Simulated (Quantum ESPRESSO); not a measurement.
**Several settings converged on MgTl (P4mm, 2 atoms in the cell)**

```
MgTl
1.0
    3.61961     0.00000     0.00000
    0.00000     3.61961     0.00000
    0.00000     0.00000     3.61961
Mg Tl
1 1
Cartesian
  0.00000   0.00000   0.05000
  1.80981   1.80981   1.80981
```

Base method: LDA (PZ), GBRV 1.5 ultrasoft (LDA) pseudopotentials (plane waves; Quantum ESPRESSO 7.5).

Base settings: ecutwfc = 40 Ry; ecutrho = 200 Ry; occupations = smearing; smearing = gaussian; degauss = 0.0073499 Ry; potentials = {Mg: mg_lda_v1.4.uspp.F.UPF, Tl: tl_lda_v1.2.uspp.F.UPF}; K_POINTS = automatic 7 7 7 0 0 0; conv_thr = 1e-10 Ry.

The count of work is k-points × plane waves × bands × iterations; it is no time. Core times come from one kind of shared machine, to one figure; runs under 30 s give none.

**The k-point mesh**

The second cell is the first with its lattice scaled by 0.98.

Only quantities that move along the ladder and can be compared are tabulated.

```tsv
K_POINTS	free energy less the last step's (meV/atom)	energy of the compressed cell less the first (meV/atom)	pressure (GPa)	largest difference of a force vector from the last step's (eV/Å)	count of work / last	core time / last (rough)
automatic 2 2 2 0 0 0	-387.88	-40.91	-5.69	0.024	0.018	–
automatic 4 4 4 0 0 0	97.00	3.08	-1.85	0.005	0.044	–
automatic 6 6 6 0 0 0	-5.50	-0.76	-2.34	0.000	0.099	–
automatic 7 7 7 0 0 0	4.38	-10.71	-3.42	0.003	0.086	–
automatic 9 9 9 0 0 0	-0.88	-6.42	-2.92	0.000	0.16	0.2
automatic 11 11 11 0 0 0	2.58	-3.84	-2.63	0.001	0.31	–
automatic 13 13 13 0 0 0	2.48	-5.46	-2.73	0.000	0.48	0.5
automatic 16 16 16 0 0 0	0.00	-5.54	-2.79	0.000	1.0	1
```

Coarsest K_POINTS that holds the pressure within 0.2 GPa of the last step, with all finer ones: automatic 9 9 9 0 0 0, at 0.16 of the last step's count of work and about 0.2 of the last step's time; the step before is off by 0.63 GPa.

State of the free energy at the end of the ladder: not settled; it swings up and down with the mesh, and still changes by 2.48 meV/atom in the last step, so the last step is no safe reference.

Coarsest K_POINTS that holds the energy of the compressed cell less the first within 0.5 meV/atom of the last step, with all finer ones: automatic 13 13 13 0 0 0; the step before is off by 1.7 meV/atom.

**The k-point mesh at a smearing width of 0.3 eV**

In this ladder: degauss = 0.02205 Ry.

Only quantities that move along the ladder and can be compared are tabulated.

| K_POINTS | free energy less the last step's (meV/atom) | pressure (GPa) | largest difference of a force vector from the last step's (eV/Å) | count of work / last | core time / last (rough) |
|---|---|---|---|---|---|
| automatic 3 3 3 0 0 0 | 41.94 | 1.07 | 0.015 | 0.012 | – |
| automatic 4 4 4 0 0 0 | 86.65 | -1.94 | 0.005 | 0.033 | – |
| automatic 5 5 5 0 0 0 | 7.50 | -2.53 | 0.002 | 0.032 | – |
| automatic 7 7 7 0 0 0 | 4.09 | -3.05 | 0.002 | 0.064 | – |
| automatic 10 10 10 0 0 0 | -2.26 | -2.71 | 0.000 | 0.23 | 0.4 |
| automatic 15 15 15 0 0 0 | 0.28 | -2.74 | 0.000 | 0.52 | 0.6 |
| automatic 18 18 18 0 0 0 | 0.00 | -2.69 | 0.000 | 1.0 | 1 |

Coarsest K_POINTS that holds the pressure within 0.1 GPa of the last step, with all finer ones: automatic 10 10 10 0 0 0, at 0.23 of the last step's count of work and about 0.4 of the last step's time; the step before is off by 0.36 GPa.

Coarsest K_POINTS that holds the free energy within 1 meV/atom of the last step, with all finer ones: automatic 15 15 15 0 0 0; the step before is off by 2.3 meV/atom.

Coarsest K_POINTS that holds the forces within 0.01 eV/Å of the last step, with all finer ones: automatic 4 4 4 0 0 0, at 0.033 of the last step's count of work; the step before is off by 0.015 eV/Å.

**The width of cold smearing**

In this ladder: smearing = marzari-vanderbilt; K_POINTS = automatic 12 12 12 0 0 0.

Narrow widths need finer meshes than wide ones, so the last steps can hold mesh noise.

Only quantities that move along the ladder and can be compared are tabulated; pressure and forces are left out, as mesh noise rules them at narrow widths.

| degauss | free energy less the last step's (meV/atom) | core time / last (rough) |
|---|---|---|
| 0.073499 Ry | 0.22 | 1 |
| 0.036749 Ry | 1.39 | 0.6 |
| 0.02205 Ry | 1.48 | 1 |
| 0.0147 Ry | 0.91 | 0.8 |
| 0.0073499 Ry | 0.00 | 1 |

Widest degauss that holds the free energy within 1 meV/atom: not settled: the last two steps still differ by 0.91 meV/atom, over half the tolerance, so the ladder does not show it.

On the base run: the starting cell comes from a database of computed structures (which also holds hypothetical and non-ambient phases and stackings), without a prior relaxation at this level. Its lattice was rescaled by up to half a per cent. One atom was moved a little off its site on purpose. In the base run, with a pressure of about -3 GPa the cell is away from its equilibrium volume at this level.

Left out of this page: 2 runs of the series outside the window shown, repeating another row's setting, or not comparable.
